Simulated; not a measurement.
Starting geometry of a relaxation of a model of amorphous Ga24O36H2, as a machine-learned potential (CHGNet) left it. It is a model cell: composition and starting density were chosen by hand, and all elements were melted together. Formal charges leave 2 electrons over.

```xyz
62
Lattice="9.1141 0.0000 0.0000 0.0000 9.1141 0.0000 0.0000 0.0000 9.1141" Properties=species:S:1:pos:R:3 pbc="T T T"
Ga     7.7084     3.5144     4.9120
Ga     6.6570     8.2766     8.7124
Ga     0.1019     2.6665     0.7588
Ga     6.4507     1.2679     2.4971
Ga     6.1347     4.8314     0.2469
Ga     8.8227     8.8704     1.7615
Ga     2.3739     1.2467     5.3353
Ga     7.1501     2.0594     7.8674
Ga     1.8967     6.9539     6.0691
Ga     0.3650     6.0546     0.2618
Ga     3.4407     7.3656     8.8240
Ga     4.8320     4.3415     3.4482
Ga     3.9016     4.8558     6.8538
Ga     5.2051     1.9788     5.0758
Ga     1.7052     4.3566     4.3338
Ga     8.2723     6.2078     3.5798
Ga     2.7663     4.1440     0.9422
Ga     0.7701     3.5500     7.0444
Ga     2.1635     7.2334     2.6180
Ga     5.4761     7.2284     2.1881
Ga     8.0757     6.3094     6.9029
Ga     3.0096     0.9314     2.1337
Ga     0.9778     0.0051     7.9621
Ga     6.8014     8.1079     5.0923
O      3.5479     6.7329     7.0356
O      6.8868     2.2725     6.0585
O      5.5234     5.2531     1.9743
O      1.1226     2.6486     5.2677
O      3.5265     1.5466     3.9413
O      4.2686     4.3342     8.6776
O      6.6641     7.5945     6.8732
O      1.9432     6.3581     4.2711
O      2.5296     8.9453     8.9685
O      8.5452     7.1818     5.1548
O      0.9304     4.2548     8.9846
O      8.8985     4.4490     3.7366
O      1.6099     8.9067     6.1769
O      3.9427     1.6212     6.4902
O      8.3070     4.4825     6.4672
O      0.0587     6.8514     2.0457
O      2.3537     6.1777     0.8933
O      5.8878     0.8248     8.3524
O      3.8371     8.0715     2.5045
O      2.0162     2.3978     1.2241
O      2.0688     4.7491     6.2750
O      7.2505     3.2969     0.1362
O      6.1172     0.4643     4.2414
O      6.4307     6.7380     3.8127
O      3.0284     4.2699     2.9223
O      0.6917     6.8732     7.6038
O      0.1029     1.9261     7.9752
O      5.2145     7.1518     0.2111
O      6.2335     2.9906     3.6104
O      4.7994     1.5676     1.5398
O      7.6089     6.0053     8.8328
O      6.8234     8.5787     1.7527
O      1.4161     8.9981     2.5977
O      4.7496     4.1543     5.3430
O      8.5799     8.7359     9.0000
O      8.3280     1.6006     2.0610
H      5.0301     1.2976     0.5895
H      4.3663     1.1335     7.2436
```

These are PBE, scalar-relativistic without spin-orbit coupling (plane waves to 420 eV, PAW) values and carry that method's errors. Sampling: the zone centre alone; Fermi-Dirac width 0.02 eV; no spin polarisation. The cell may change its volume, not its shape.

Bonds are counted up to Ga-Ga 2.68 Å, Ga-O 2.60 Å, Ga-H 1.84 Å, O-O 1.58 Å, O-H 1.16 Å, H-H 0.90 Å. Two cations that share two anions don't count as bonded, nor two that share one unless they lie closer than Ga-Ga 2.61 Å.

Problem. What does the relaxation do?

Solution. The energy falls by 10 meV/atom in 20 steps, and the largest force component goes from 0.37 to 0.012 eV/Å. The calculation finished and met its thresholds. The volume changes by -2.1 %, to 741.1 Å³ (the energy change holds a step of up to some meV/atom where a fresh plane-wave basis is taken at the new cell). Stress components of up to 1.7 GPa stay. Mean coordination at one set of cut-offs (metal atoms count anions alone where O, N, F or Cl are present): Ga 4.79 to 4.88, O 3.25 to 3.31, H 1.00 to 1.00.

Problem. Which 12 atoms move most, and how (Å, apart from the cell's own change and a common shift)?

Solution. 
```
atom     dx     dy     dz
----  -----  -----  -----
O45    0.11  -0.58  -0.05
O50   -0.03  -0.54  -0.22
O28   -0.30  -0.15  -0.47
Ga18  -0.08   0.45   0.29
Ga1    0.34  -0.40  -0.11
O59    0.42  -0.29   0.04
Ga23   0.20   0.40   0.13
H62   -0.40  -0.03   0.04
O33    0.29   0.26  -0.05
O35   -0.09   0.17   0.26
Ga10  -0.02   0.32  -0.02
O42    0.26  -0.08   0.10
```
